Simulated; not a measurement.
## (CdTe)5/(HgTe)11 zinc blende (110) superlattice on InSb (the substrate's cell is 0.3 % off cubic on its mesh, so the two in-plane strains differ)

A (110) superlattice of 5 layers of CdTe and 11 of HgTe (both in the zinc blende type), in-plane lattice that of InSb; the cell holds Cd5Te16Hg11; the substrate's cell, relaxed on its own mesh, departs from cubic by 0.3 %.

All values below come from PBE (plane waves to 420 eV, PAW). No spin–orbit coupling; with elements this heavy it can move edges by tenths of an eV. Its k-point mesh 7×5×1, Fermi–Dirac width 0.01 eV.

```
Property                                                                                                                    Value
-----------------------------------------------------------------------  --------------------------------------------------------
period                                                                                                                    37.62 Å
in-plane lattice vector                                                                                                   4.696 Å
strain of bulk CdTe held on this lattice, in plane and along the normal                           +0.37 and +0.11 %, then -0.18 %
PBE gap of the superlattice over the mesh and listed points off it       under 0.05 eV, a closing that PBE's small gaps can cause
```

```yaml
crystal:
  lattice:
    - [4.69647, 0.00000, 0.00000]
    - [0.00000, 6.62475, 0.00000]
    - [0.00000, 0.00000, 37.62147]
  atoms:
    - { symbol: Cd, position: [0.00000, 0.99770, 0.99993] }
    - { symbol: Te, position: [0.50000, 0.24625, 0.99991] }
    - { symbol: Cd, position: [0.50000, 0.49692, 0.06203] }
    - { symbol: Te, position: [0.00000, 0.74597, 0.06198] }
    - { symbol: Cd, position: [0.00000, 0.99670, 0.12412] }
    - { symbol: Te, position: [0.50000, 0.24573, 0.12412] }
    - { symbol: Cd, position: [0.50000, 0.49692, 0.18621] }
    - { symbol: Te, position: [0.00000, 0.74597, 0.18627] }
    - { symbol: Cd, position: [0.00000, 0.99770, 0.24832] }
    - { symbol: Te, position: [0.50000, 0.24625, 0.24833] }
    - { symbol: Hg, position: [0.50000, 0.49970, 0.31061] }
    - { symbol: Te, position: [0.00000, 0.75048, 0.31088] }
    - { symbol: Hg, position: [0.00000, 0.00137, 0.37334] }
    - { symbol: Te, position: [0.50000, 0.25184, 0.37345] }
    - { symbol: Hg, position: [0.50000, 0.50151, 0.43597] }
    - { symbol: Te, position: [0.00000, 0.75243, 0.43608] }
    - { symbol: Hg, position: [0.00000, 0.00135, 0.49868] }
    - { symbol: Te, position: [0.50000, 0.25259, 0.49873] }
    - { symbol: Hg, position: [0.50000, 0.50121, 0.56140] }
    - { symbol: Te, position: [0.00000, 0.75260, 0.56142] }
    - { symbol: Hg, position: [0.00000, 0.00116, 0.62412] }
    - { symbol: Te, position: [0.50000, 0.25256, 0.62412] }
    - { symbol: Hg, position: [0.50000, 0.50121, 0.68684] }
    - { symbol: Te, position: [0.00000, 0.75260, 0.68682] }
    - { symbol: Hg, position: [0.00000, 0.00135, 0.74957] }
    - { symbol: Te, position: [0.50000, 0.25259, 0.74951] }
    - { symbol: Hg, position: [0.50000, 0.50151, 0.81227] }
    - { symbol: Te, position: [0.00000, 0.75243, 0.81217] }
    - { symbol: Hg, position: [0.00000, 0.00137, 0.87491] }
    - { symbol: Te, position: [0.50000, 0.25184, 0.87479] }
    - { symbol: Hg, position: [0.50000, 0.49970, 0.93764] }
    - { symbol: Te, position: [0.00000, 0.75048, 0.93737] }
```
